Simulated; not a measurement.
Li2ZrO3 (C2/c, No. 15): formation enthalpy by level of theory

No measured value is used here.

```csv
level (code),value (eV/atom)
LDA,-3.039
PBE,?
PBEsol,-2.795
PBE-D3(BJ),-2.828
PBE-D4,-2.819
r²SCAN,?
r²SCAN-D4,-2.998
r²SCAN+rVV10,-2.997
```

What belongs in the gaps?


- PBE, value (eV/atom): -2.733
- r²SCAN, value (eV/atom): -2.960

Each level is taken at its own relaxed cell. The program's density-functional and Hartree–Fock values are scalar-relativistic unless marked +SOC, with PAW data made under PBE.
